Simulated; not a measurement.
ZnSiP2: band gap against strain

ZnSiP2 (chalcopyrite, I-42d, 19.341 Å³/atom and stress up to 0.01 GPa in the relaxed cell, c along z) under an equal strain ε in the (001) plane with the normal axis free, as in a coherent film. PBE in a plane-wave DFT program (PAW, default set), 420 eV, 9×9×9 Γ-centred mesh, Fermi-Dirac smearing 0.05 eV; ions are relaxed, or left where forces stay under 0.02 eV/Å, within the symmetry of each cell. Gaps are the smallest over the k-mesh and a band path, without spin-orbit coupling; in all rows the valence edge lies at Γ and the conduction edge at Γ.

Here s stands for strain and Eg for gap.

```
strain (%)  gap (eV)
----------  --------
0.00           1.357
0.75           1.280
1.50           1.209
2.25           1.143
3.00               ?
```

Fit Eg of the 4 rows that show it with a straight line. Means: s 1.1250, Eg 1.2472. About the means, the sum of products is -0.26737 and the sum of squares of s is 2.8125; the slope is their ratio. Least squares gives Eg = 1.3542 - 0.09507·s. Residuals (row less fit): 0.0028, -0.0029, -0.0026, 0.0027; standard error 0.0039 (degrees of freedom: 2). Over these rows the gap moves by -9.5 ± 0.2 eV per unit strain.

Problem. Estimate the missing Eg (s = 3.00); what did the run itself give?

Solution. Eg = 1.3542 - 0.09507 × 3.00 = 1.0690 eV. The calculation gives 1.081 eV, 0.0120 eV above the prediction (4.3 % of the range of Eg in the table). The row lies outside the fitted rows, so this is an extrapolation. From the scatter of the fitted rows alone, a prediction at this place has a standard error of 0.0062 eV, so the miss is 1.9 times that.

Rows are the converged runs of the series near zero and its far end; series whose fitted rows scatter by over a few per cent of the range, as at a crossing or softening among them, aren't shown in this form, nor equations of state whose B0' disagrees with the runs' pressures. Most that stay on the fit to the last digits aren't either.
